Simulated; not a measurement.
Take Re in the hcp (Mg type) structure (space group P6_3/mmc, No. 194; relaxed with 0.1 eV smearing) as the base.

```yaml
crystal:
  lattice:
    - [2.77642, 0.00000, 0.00000]
    - [-1.38821, 2.40445, 0.00000]
    - [0.00000, 0.00000, 4.48093]
  atoms:
    - { symbol: Re, position: [0.66667, 0.33333, 0.75000] }
    - { symbol: Re, position: [0.33333, 0.66667, 0.25000] }
```

Cartesian axes are those of the cell as printed.

Method: PBE/PAW, no spin-orbit coupling.

The change: the cell is compressed by 2.00 % along x with no lateral relaxation, atoms relaxed at fixed cell.

Q: Predict the stress tensor and what it implies for the stiffness.

A: Stress of the strained cell less that of the base (GPa, compression positive):
```
   13.2     0.0     0.0
    0.0     5.7     0.0
    0.0     0.0     4.5
```

Then −Δσ_ii/ε with ε = -0.0200 gives secant stiffness values (nonlinear terms included at this strain): C11 ≈ 659 GPa, C12 ≈ 283 GPa and C13 ≈ 225 GPa.

As a check, the harmonic strain energy −½ V₀ Δσ:ε is 12 meV/atom; the computed energy rise is 12 meV/atom.

Stability against distortions was not tested. The final runs are not spin-polarised.
